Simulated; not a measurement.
SiC (Imm2), PBE with spin-orbit coupling, rigid bands: Condition of this run: biaxial stress in (110) of -10 GPa (compression positive) (the target of the relaxation). band gap 1.19 eV, N_c = 1.01e19 cm⁻³ and N_v = 3.54e19 cm⁻³ at 300 K, conductivity masses along z (a = (-0.02, 2.19, 2.23) Å; b = (2.19, -0.02, 2.23) Å; c = (2.16, 2.16, 0.00) Å) of 0.244 mₑ (electrons) and 0.729 mₑ (holes). Take k_BT = 0.02585 eV.

Problem. A film of it is 3 nm thick, with its normal along the direction named. Estimate the confinement energies in an infinite well.

Solution. ħ²π²/(2m t²) = 0.376 eV·nm²/(m/mₑ × t²) gives 171 meV for electrons and 57.3 meV for holes, so the gap would widen to about 1.42 eV. Finite barriers and nonparabolic bands lower this, and with several valleys or bands the heaviest mass along the normal sets the lowest level, not this average.

Problem. What built-in voltage has an abrupt junction with N_A = 1e16 and N_D = 1e17 cm⁻³, all dopants ionised?

Solution. V_bi = E_g/e − (k_BT/e) ln(N_c N_v/(N_A N_D)) = 1.19 − 0.02585 × 12.79 = 0.86 V. It follows the computed gap one for one.

Problem. Find the intrinsic carrier density and the intrinsic Fermi level.

Solution. n_i = √(N_c N_v) exp(−E_g/2k_BT) = 1.89e19 × exp(−23.02) = 1.9e9 cm⁻³. The level lies (k_BT/2) ln(N_v/N_c) = 16 meV from mid-gap (positive towards the conduction band). Each 0.1 eV added to the gap lowers n_i by a factor of 6.9.

Rigid, parabolic bands with the computed gap; masses take one relaxation time for all states. Geometry: cell and atoms relaxed with PBEsol.
